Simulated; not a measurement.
Br on the 1x1 (10-10) surface of wurtzite ZnO (cut with top plane O + Zn), one in a 1x1 cell, started at the site 'top Zn'

Host crystal: wurtzite ZnO, with a band gap (PBE, scalar-relativistic without spin-orbit coupling).

Method: PBE (plane waves to 420 eV, PAW).

Model: 17-atom slab, 9.4 Å thick at the start under the adsorbate (thin: gaps and levels are the slab's own), 6x4x1 mesh, Fermi-Dirac 0.01 eV, dipole correction, 8 atoms held, the rest relaxed; symmetry of the start imposed; spin-polarised, ending with about 0.6 μB a cell, a value that depends on the mesh; orders that need a larger cell were not tried, no spin-orbit, no U, no dispersion correction. The slab shows no gap over 0.04 eV on its mesh. At the end it is bonded to Zn. In PBE it is, or lies within 0.03 eV of, the lowest of the starts that converged.

```json
{
 "adsorption energy against ½ Br2(g)": "-14 kJ/mol",
 "work_function_of_the_top_face": "6.93 eV",
 "change_of_the_step_from_the_bottom_to_the_top_vacuum_level_against_the_clean_slab": "1.15 eV",
 "energy_released_by_relaxation": "0.49 eV",
 "height of the binding atom over the mean of the host atoms within 0.3 Å of the top one": "2.256 Å",
 "nearest_host_atoms_of_the_binding_atom": "Zn at 2.41 Å, O at 3.29 Å, O at 3.56 Å",
 "largest_move_of_a_host_atom": "0.46 Å",
 "note": "in the relaxation the adsorbate left its starting site by 1.4 Å",
 "cost": "very roughly 25 core-minutes"
}
```

A negative adsorption energy means that the adsorbate is more stable on the surface than in its reference.
